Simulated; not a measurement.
The reference is CsSnBr₃ in the cubic perovskite structure (space group Pm-3m, No. 221; a = 5.7645 Å).

The change: Na takes the place of Cs on all its sites; the structure is relaxed again.

Levels (PAW): PBEsol (420 eV, without spin-orbit coupling); PBEsol+SOC (420 eV, with spin-orbit coupling).

The geometry is relaxed with PBEsol.

| Property | Value |
|---|---|
| PBEsol lowest conduction level above the VBM at special points | R 0.13 eV; Γ 0.26 eV; M 0.70 eV; X 1.14 eV |
| PBEsol smallest direct gap | 0.13 eV |

### Question
What does PBEsol+SOC give at this geometry for the hole mass, lowest conduction level above the VBM at special points and smallest direct gap?

### Answer
The hole mass is 0.085 mₑ (at R); the lowest conduction level above the VBM at special points goes from R 0.13 eV; Γ 0.26 eV; M 0.70 eV; X 1.14 eV to R 0.24 eV; Γ 0.48 eV; M 0.71 eV; X 1.34 eV; the smallest direct gap grows by 0.11 eV to 0.24 eV.

Single points use the geometry relaxed with PBEsol. The larger gap with spin-orbit coupling is no ordinary widening: the levels point to a band inversion at R, where the split-off Sn p level drops below the Sn s–Br p level that is the valence band edge without the coupling. The hole mass then belongs to the inverted band. PBEsol's too small gap favours such an inversion, so it may not be real. The spin-orbit shifts are approximate. Masses are band curvatures over ±0.01 Å⁻¹ around the edge. No phonon test of stability was made. As relaxed here, NaSnBr3 is a hypothetical phase, not in the database extracts checked. Many cubic perovskites are stable only at high temperature; tilts and polar distortions were not tested. A zero or small gap of NaSnBr3 and CsSnBr3 can be the functional's error rather than a property of the material.
